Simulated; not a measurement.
Results of r²SCAN+SOC (plane waves, PAW) for L1₂ (Cu3Au-type) Cu3Au.

Numerical settings: plane-wave cutoff 560 eV, 14×14×14 k mesh, Fermi–Dirac smearing 0.05 eV, PAW data made under PBE.

Energies at three volumes about the minimum:

```
V (Å³/atom)  E − E_lowest (meV/atom)
-----------  -----------------------
12.714                          2.71
12.973                          0.00
13.233                          2.57
```

Q: Fit a parabola by hand: where is the minimum, what lattice constant follows, and what is the bulk modulus?

A: Slopes: (0.00 − 2.71)/(12.973 − 12.714) = -10.463 and (2.57 − 0.00)/(13.233 − 12.973) = 9.885 meV/Å³. Curvature E″ = 2 × (9.885 − (-10.463))/(13.233 − 12.714) = 78.412 meV/Å⁶. From the middle of the first interval, the slope vanishes at V0 = 12.8435 − (-10.463)/78.412 = 12.977 Å³/atom. B = V0 E″ = 12.977 × 78.412 meV/Å³ × 0.1602 GPa per meV/Å³ = 163 GPa. With 4 atoms in the cube, a = (4 × 12.977)^(1/3) = 3.730 Å. The full Birch–Murnaghan fit to all volumes gives V0 = 12.971 Å³/atom and B0 = 163 GPa.

Measured, for comparison: lattice constant a 3.75 Å (temperature not stated, no zero-point or thermal correction; as tabulated in Nepal et al. (2019), arXiv:1905.09348).
